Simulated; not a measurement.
Consider ZnSnP2 in the chalcopyrite structure (space group I-42d, No. 122).

```xyz
8
Lattice="-2.8109 2.8109 5.6407 2.8109 -2.8109 5.6407 2.8109 2.8109 -5.6407" Properties=species:S:1:pos:R:3 pbc="T T T"
Zn     0.0000     2.8109     2.8204
Zn     0.0000     0.0000     0.0000
Sn     2.8109     0.0000     2.8204
Sn     0.0000     0.0000     5.6407
P      1.4054     1.2679    -1.4102
P      1.4054     1.5430     4.2306
P      1.5430    -1.4054     7.0509
P      1.2679     4.2163     1.4102
```

Cartesian axes are those of the cell as printed.

Computed with an electronic-structure code, PBEsol, PAW, cutoff 420 eV, scalar-relativistic without spin-orbit coupling.

Modification: tensor shear ε_xy = +3.50 % (engineering shear γ = 0.0700), atoms relaxed at fixed cell.

Predict the stress tensor and what it implies for the stiffness.

Stress of the strained cell less that of the base (GPa, compression positive):
```
   0.17   -3.75    0.00
  -3.75    0.17    0.00
   0.00    0.00   -0.04
```

Then −Δσ/γ with γ = 2ε = 0.0700 gives secant stiffness values (nonlinear terms included at this strain): C66 ≈ 54 GPa.

As a check, the harmonic strain energy −½ V₀ Δσ:ε is 18 meV/atom; the computed energy rise is 18 meV/atom.

Whether these cells are dynamically stable was not tested.
